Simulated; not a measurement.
# TiC, response to strain

The reference is TiC in the rock salt structure (space group Fm-3m, No. 225; relaxed with 0.1 eV smearing).

```xyz
2
Lattice="0.0000 2.1664 2.1664 2.1664 0.0000 2.1664 2.1664 2.1664 0.0000" Properties=species:S:1:pos:R:3 pbc="T T T"
C      0.0000     0.0000     0.0000
Ti     2.1664     2.1664     2.1664
```

Cartesian axes are those of the cell as printed.

Strains are applied to the cell and any free atomic positions relax; under biaxial strain the out-of-plane vector relaxes too; under stress the whole cell relaxes.

Levels (PAW, earlier PAW set): PBE (420 eV, no spin-orbit coupling); r2SCAN (500 eV, without spin-orbit coupling).

The base cell above is that of PBE; each level relaxes its own structures.

Notes on the quantities. energy relative to the base: free energy F.

```csv
case,"energy relative to the base, PBE","energy relative to the base, r2SCAN"
"biaxial strain −0.68 %, plane normal [001], relaxed out of plane",+1.7 meV/atom,+1.8 meV/atom
isotropic strain +4.16 %,+109 meV/atom,+114 meV/atom
uniaxial strain ε_yy = +1.39 %,+3.0 meV/atom,…
"uniaxial stress, 3 GPa tension along z",+0.7 meV/atom,…
"strain tensor (xx, yy, zz, yz, xz, xy) = (+0.03, +1.25, −1.82, +1.54, −0.05, +0.71) %",+13 meV/atom,+13 meV/atom
```

Q: What belongs in the blanks?

A: 
- uniaxial strain ε_yy = +1.39 %, energy relative to the base, r2SCAN: +3.1 meV/atom
- uniaxial stress, 3 GPa tension along z, energy relative to the base, r2SCAN: +0.6 meV/atom

The two levels differ by at most about 5.2 meV/atom. They put the cases in the same order.

Stability under load was not tested beyond the relaxation. All final runs are without spin polarisation.
